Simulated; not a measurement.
Competing hops of interstitial Na in corundum, charge state +1

System: interstitial Na in corundum (charge state +1). These are PBE, PAW (plane waves to 420 eV) values and carry that method's errors.

270-site cell at the relaxed PBE lattice, the Γ point alone, smearing 0.01 eV, spin-restricted, no finite-size correction. Static, classical nuclei. The charge state is imposed; whether it is stable for some Fermi level was not computed. In the lowest site Na sits in an empty octahedral void; in the site at 0.74 eV it has taken an Al site and pushed that Al into a neighbouring void. Sites that were not tried may lie lower.

Barriers: single points on a 2×2×2 k-point mesh shifted by half a step along c at the bands' geometries.

```tsv
Route	Start site over the lowest site run (eV)	Hop (Å)	Forward barrier (eV)	Backward barrier (eV)	Neighbours at the start	Neighbours at the saddle	Saddle order	Forward, on the band's own sampling (eV)
several atoms move together, Na the farthest	0.00	2.78	2.35	1.61	2 Al at 2.24; 6 O at 2.05 Å	O at 1.86, O at 1.88, O at 2.25, O at 2.28, O at 2.33 Å	first order	2.35
several atoms move together, Na the farthest	0.74	2.78	2.09	2.09	Al at 2.21, Al at 2.40; 3 O at 2.02, 3 O at 2.13 Å	O at 1.85, O at 1.94, O at 2.00, O at 2.17 Å	inconclusive	2.09
```

Paths come from CI-NEB runs. Of the routes that converged and passed our checks, the lowest saddle point lies 2.35 eV above the lowest of the sites run (several atoms move together, Na the farthest); other sites, such as split forms, and other routes may lie lower.
